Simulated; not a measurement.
**Worked example: self-consistent single point of GaN (P6_3mc, 4 atoms in the cell) in the unnamed code**

Level of theory: PBE, PAW files (plane waves; the unnamed code).

Input as run:

Unnamed-code input:
```yaml
crystal:
  lattice:
    - [3.137588, 0.000000, 0.000000]
    - [-1.568794, 2.717231, 0.000000]
    - [0.000000, 0.000000, 5.108763]
  atoms:
    - { symbol: Ga, position_ang: [1.568796, 0.905743, 2.549681] }
    - { symbol: Ga, position_ang: [-0.000002, 1.811488, 5.104063] }
    - { symbol: N, position_ang: [1.568796, 0.905743, 4.474868] }
    - { symbol: N, position_ang: [-0.000002, 1.811488, 1.920486] }
kpoints:
  mp_grid: { grid: [6, 6, 4] }
hamiltonian:
  xc: pbe
  pseudopotentials: { paw: { folder: ./paw }, kind: paw }
scf:
  occupations: { method: fermi_dirac, width: 0.05 eV }
output:
  forces: true
  eigenvalues: true
  stress: true
```

Log, with long lists cut:

```
WARN the atoms were moved onto the symmetric positions of the space group found under crystal.symmetry.tolerance 1.0e-5 (fractional …
WARN basis.ecutwfc = 420 eV, the default
WARN dft: RAYON_NUM_THREADS=1 ignored (pool sized by the plan → 1); use --threads N
Pseudopotentials: kind: paw
Pseudopotential: Ga, paw, valence charge 13
Pseudopotential: N, paw, valence charge 5
Crystal: 4 atoms, lattice volume = 43.555 Å³
Basis set: ecut = 420 eV, 845 PW (Γ), exchange–correlation on 48×48×72 points (8 copies of the dense FFT grid, shifted against one another)
Bands: 22, of which v1, the nominal top of the filled ones, is band 18 counted from 1 (17 counted from 0)
Symmetry: 12 space group operations
Space group: P63mc (ITA 186), of the structure as read, at distance tolerance 3.5e-5 Å
k-points: 21 of 144 (time reversal used)
Initial density: superposition of atomic densities (chi_scale 0.1, normalization cell, long waves kept (reshape's long-wave potential 0.00 eV rms))
Initial wavefunctions: pseudopotential atomic-orbital guess
Eigensolver: davidson
Functional: x = pbe(κ = 0.804, μ = 0.2195149727645171), c = pbe(β = 0.06672455060314922)
SCF iter   1: F=—  HF=-8337.206398 eV  |F-HF|=—  |Δ(HF+E_count)|=         —  Δρ=1.20e-1  dr2=5.51e0  ethr=3.10e-3  ⟨swp⟩=4.3  Hψ=1786  notcnv=0
all-band conjugate gradients solve this SCF's bands
preconditioner: auto → Resta (q_TF=auto, 2.643 Å⁻¹)
SCF iter   2: F=—  HF=-8335.783332 eV  |F-HF|=—  |Δ(HF+E_count)|=    1.42e0  Δρ=4.83e-2  dr2=5.64e-1  ethr=3.10e-3  ⟨swp⟩=2.2  Hψ=1096  notcnv=0
SCF iter   3: F=—  HF=-8335.695972 eV  |F-HF|=—  |Δ(HF+E_count)|=   8.74e-2  Δρ=1.91e-2  dr2=1.11e-1  ethr=1.57e-3  ⟨swp⟩=2.0  Hψ=552  notcnv=0
SCF iter   4: F=—  HF=-8335.683906 eV  |F-HF|=—  |Δ(HF+E_count)|=   1.21e-2  Δρ=3.31e-3  dr2=5.73e-3  ethr=3.10e-4  ⟨swp⟩=3.0  Hψ=921  notcnv=0
SCF iter   5: F=—  HF=-8335.682314 eV  |F-HF|=—  |Δ(HF+E_count)|=   1.59e-3  Δρ=2.86e-3  dr2=2.04e-3  ethr=1.59e-5  ⟨swp⟩=2.0  Hψ=920  notcnv=0
SCF iter   6: F=—  HF=-8335.683666 eV  |F-HF|=—  |Δ(HF+E_count)|=   1.35e-3  Δρ=6.75e-4  dr2=1.58e-4  ethr=5.66e-6  ⟨swp⟩=2.8  Hψ=885  notcnv=0
SCF iter   7: F=—  HF=-8335.683807 eV  |F-HF|=—  |Δ(HF+E_count)|=   1.41e-4  Δρ=1.14e-4  dr2=6.55e-6  ethr=4.38e-7  ⟨swp⟩=2.0  Hψ=803  notcnv=0
SCF iter   8: F=—  HF=-8335.683800 eV  |F-HF|=—  |Δ(HF+E_count)|=   6.85e-6  Δρ=1.77e-5  dr2=1.10e-7  ethr=1.82e-8  ⟨swp⟩=2.0  Hψ=840  notcnv=0
SCF iter   9: F=-8335.683800 eV  HF=-8335.683800 eV  |F-HF|=2.38e-9  |Δ(HF+E_count)|=   1.67e-7  Δρ=2.50e-6  dr2=2.76e-9  ethr=2.78e-10  ⟨swp⟩=5.0  Hψ=2038  notcnv=0
SCF 1 converged in 9 iterations: F = -8335.683800 eV  dr2 = 2.76e-9
SCF converged after 9 iterations
Free energy (F): -8335.683800 eV
Harris-Foulkes:  -8335.683800 eV  (|F-HF|=2.38e-9)
Internal energy: -8335.683800 eV  (E = F + TS)
E sigma→0 (E₀):  -8335.683800 eV
Fermi energy:    11.566498 eV
--- Per-component energies (eV) ---
  E_band       = 13.228220
  E_kinetic    = 486.094304
  E_local      = -2757.819557  (includes V_loc(G=0)·N_el)
  E_nonlocal   = -109.022729
  E_hartree    = 1765.352610
  E_xc         = -246.150370
  E_vxc        = -263.907166  (∫ρ·V_xc dr)
  E_paw        = -4249.721738  (= ΣΔE_a)
  E_vpaw       = -872.824258  (= ΣTr[D̂ρ^β])
  E_aug_tail   = 0.001362  (compensation charges beyond the density's cutoff)
  E_ewald      = -3224.417682
  E_smearing   = -0.000000  (= −TS)
  E_closure    = -0.000000  (closes the sum)
  Σ components = -8335.683800   (vs F -8335.683800, Δ=0.00e0)
--- Forces (eV/Å), atoms counted from 1 ---
  atom   1  Ga     0.00000000    -0.00000000     0.01626089
  atom   2  Ga     0.00000000     0.00000000     0.01626089
  atom   3  N      0.00000000     0.00000000    -0.01626092
  atom   4  N      0.00000000    -0.00000000    -0.01626092
  max |Σ_I F_I| component: 6.86e-8 eV/Å
--- Stress (GPa, compression-positive) ---
       15.691317       0.000000       0.000000
        0.000000      15.691317       0.000000
       -0.000000       0.000000      15.659675
  P = ⅓ Tr σ = 15.6808 GPa (156.808 kbar)
  The stress holds the Pulay correction. Without it, at fixed plane waves, as pw.x and ABINIT print it: P = 15.3665 GPa
--- Band table (eV; the first three rows and the last of 21) ---
  k-point 0: bands = ["-5.9682", "-4.9122", "-3.1046", "-3.0887", "-3.0887", "-3.0185", "-3.0185", "-2.7973", "-2.7973", "-2.6858", "-2.6858", "-1.4345", "3.0641", "9.3369", "9.3369", "10.3882", "10.4298", "10.4298", "12.6550", "14.9932", "19.9015", "20.6120"]…
  k-point 1: bands = ["-5.7767", "-5.0073", "-3.0844", "-3.0844", "-3.0525", "-3.0344", "-3.0344", "-2.7754", "-2.7754", "-2.6969", "-2.6969", "-2.0351", "4.2095", "8.8972", "9.4904", "9.4904", "10.2635", "10.2635", "13.8246", "15.0995", "19.4995", "20.2525"]
  k-point 2: bands = ["-5.3415", "-5.3415", "-3.0650", "-3.0650", "-3.0650", "-3.0650", "-2.7680", "-2.7680", "-2.7310", "-2.7310", "-2.7310", "-2.7310", "6.5034", "6.5034", "9.8705", "9.8705", "9.8705", "9.8705", "14.9807", "14.9807", "19.1565", "19.1565"]
  k-point 20: bands = ["-4.7100", "-4.7100", "-2.9551", "-2.9551", "-2.9347", "-2.9347", "-2.7754", "-2.7754", "-2.7483", "-2.7483", "-0.9693", "-0.9693", "4.0552", "4.0552", "5.9910", "5.9910", "8.8663", "8.8663", "17.1339", "17.1339", "17.8788", "17.8788"]
```

The run converged in 9 iterations.

The starting cell comes from a database of computed structures (which also holds hypothetical and non-ambient phases and stackings), without a prior relaxation at this level. Its lattice was rescaled by a random factor within 2.5 % of one. With a pressure of about 16 GPa the cell is away from its equilibrium volume at this level. The unnamed code's pressure includes its estimate of the finite-basis (Pulay) stress.
